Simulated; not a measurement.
```
CELL_PARAMETERS angstrom
      0.00000     4.17219     4.17219
      4.17219     0.00000     4.17219
      4.17219     4.17219     0.00000
ATOMIC_POSITIONS crystal
  Al 0.00000 0.00000 0.00000
  Al 0.00000 0.00000 0.50000
  Ga 0.00000 0.50000 0.00000
  Al 0.00000 0.50000 0.50000
  Ga 0.50000 0.00000 0.00000
  Al 0.50000 0.00000 0.50000
  Ga 0.50000 0.50000 0.00000
  Ga 0.50000 0.50000 0.50000
  N  0.24623 0.24623 0.26132
  N  0.24623 0.24623 0.74623
  N  0.23868 0.75377 0.25377
  N  0.24623 0.76132 0.74623
  N  0.75377 0.23868 0.25377
  N  0.76132 0.24623 0.74623
  N  0.75377 0.75377 0.25377
  N  0.75377 0.75377 0.73868
```

Method: PBE (plane waves to 420 eV, PAW). Spin–orbit coupling is left out; PBE gaps are too small against experiment. Its k-point mesh 4×4×4, Fermi–Dirac width 0.01 eV.

Question: Give the composition and order of this alloy cell, and its volume, bond lengths and gap.

Answer: A 16-atom cell of (Al,Ga)N started in the rock salt structure, site fractions Al 0.500, Ga 0.500, short-range order 0.00 among the nearest mixed sites of the first mixed sublattice (0 is random, a negative value favours unlike neighbours), space group Fd-3m at the end, an ordered arrangement that its symmetry holds.
The volume per atom is 9.08 Å³ and the Al–N bonds (within 1.22 times the sum of covalent radii) is 2.055 Å on average, from 2.055 to 2.055 (24). The Ga–N bonds (within 1.22 times the sum of covalent radii) comes out as 2.118 Å on average, from 2.118 to 2.118 (24) and the PBE gap over the mesh and listed points off it is 2.18 eV.
